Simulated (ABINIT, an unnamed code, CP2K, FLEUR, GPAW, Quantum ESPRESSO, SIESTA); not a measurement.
# One structure in several programs: CaC2 (P-1, 6 atoms in the cell)

Self-consistent single point.

```xyz
6
Lattice="3.8762 0.0000 0.0000 1.8496 3.5393 0.0000 0.4118 1.0069 7.2199" Properties=species:S:1:pos:R:3 pbc="T T T"
Ca     2.9979     4.2284     5.4328
Ca     3.1398     0.3179     1.7872
C      1.2751     1.4781     0.4344
C      4.8626     3.0682     6.7856
C      3.0893     2.6824     3.1332
C      3.0484     1.8639     4.0868
```

All programs got the same cell, k-point mesh and kind of occupations (some realise fixed ones as a very narrow smearing) (in the unnamed code's words: kpoints.mp_grid.grid = 7 6 3; scf.occupations.method = fixed); potentials, basis and cutoffs are each program's usual ones.

| code | model | pressure (GPa) | largest force (eV/Å) | gap on the mesh (eV) | k-points | cutoff |
|---|---|---|---|---|---|---|
| Quantum ESPRESSO | LDA (PZ), GBRV 1.5 ultrasoft (LDA) pseudopotentials | -5.53 | 0.214 | 2.422 | 64 | 40 Ry |
| FLEUR | LDA (Perdew-Zunger), all-electron FLAPW (FLEUR), scalar-relativistic valence | – | 0.169 | 2.396 | 64 | Kmax 4.7 1/bohr |
| GPAW | LDA (Perdew-Wang 92), GPAW PAW datasets LDA (gpaw-data 1.0.1) | – | 0.325 | 2.422 | 64 | 900 eV |
| CP2K | LDA (Pade form), GPW, DZVP-MOLOPT-SR-GTH basis, GTH-PADE potentials (GTH_POTENTIALS) | -5.87 | 0.268 | 2.356 | 126 | grid 500 Ry |
| ABINIT | LDA (PW92), norm-conserving pseudopotentials (PseudoDojo nc-sr-04 LDA standard) | -5.42 | 0.186 | 2.408 | 64 | 41 Ha |
| unnamed code | LDA (PW92), PAW files made with PBE | -5.85 | 0.357 | 2.413 | 64 | default |
| SIESTA | LDA PW92, numerical atomic orbitals DZP, PseudoDojo LDA standard norm-conserving potentials (rewritten from UPF to PSML) | 1.36 | 1.519 | 3.465 | 65 | grid 300 Ry |

Size of the force on each atom (eV/Å): Sizes of forces hide their directions.

```tsv
code	Ca1	Ca2	C3	C4	C5	C6
Quantum ESPRESSO	0.081	0.081	0.214	0.214	0.195	0.195
FLEUR	0.081	0.081	0.169	0.169	0.100	0.100
GPAW	0.070	0.070	0.325	0.325	0.309	0.309
CP2K	0.125	0.125	0.268	0.268	0.205	0.205
ABINIT	0.081	0.081	0.186	0.186	0.163	0.163
SIESTA	0.127	0.127	1.444	1.444	1.519	1.519
```

A dash marks a value that a program does not give, or that is left out as unsure.

Gaps are read on the mesh. A denser mesh or the band path can give a smaller gap; convergence in the mesh was not tested here.

The spread over the programs that give each value: pressure within 7.23 GPa; largest force within 1.350 eV/Å; gap on the mesh within 1.109 eV.

The starting cell comes from a database of computed structures (which also holds hypothetical and non-ambient phases and stackings), without a prior relaxation at this level. Its lattice was rescaled by a random factor within 2.5 % of one. On the unnamed code's run: In the base run, with a pressure of about -6 GPa the cell is away from its equilibrium volume at this level.

**Question.** Why do the programs differ, and what cannot be compared?

**Answer.** Differences of this kind can come from the potentials, where these differ, and from what each basis and cutoff leave unconverged. The zero of total energies and Fermi levels follows the potentials and each program's conventions, so they are not compared here. CP2K and SIESTA use small atom-centred bases, whose incompleteness enters pressures, forces and empty levels differently from a plane-wave cutoff. SIESTA's basis for Ca holds no d functions here, so it cannot describe calcium's empty 3d levels properly; its values show this basis and not what SIESTA gives with a fuller one. FLEUR treats all electrons, but the usual bases taken here (sphere radii, linearisation, local orbitals, empty states) were not tested for convergence, so the values are no reference for the others. The unnamed code's pressure is given at a fixed set of plane waves, as the other plane-wave codes print theirs; with its correction for the finite basis it is -5.60 GPa. The pressure of GPAW is left out: its cutoff lies under the one at which its stress was checked. The same LDA comes in different parametrisations, which differ slightly. The programs reduce the same mesh by symmetry to different extents, which changes the work and not the result. In the pressure, SIESTA (by 6.89) lies more than 1 GPa from the median of the plane-wave programs. In the gap, SIESTA (by 1.05) lies more than 0.12 eV from the median of the plane-wave programs. In the force vectors, FLEUR (by 0.152), ABINIT (by 0.090), the unnamed code and SIESTA (by 1.771) lie more than 0.08 eV/Å from the median of the plane-wave programs.

Keys are those of the unnamed code.
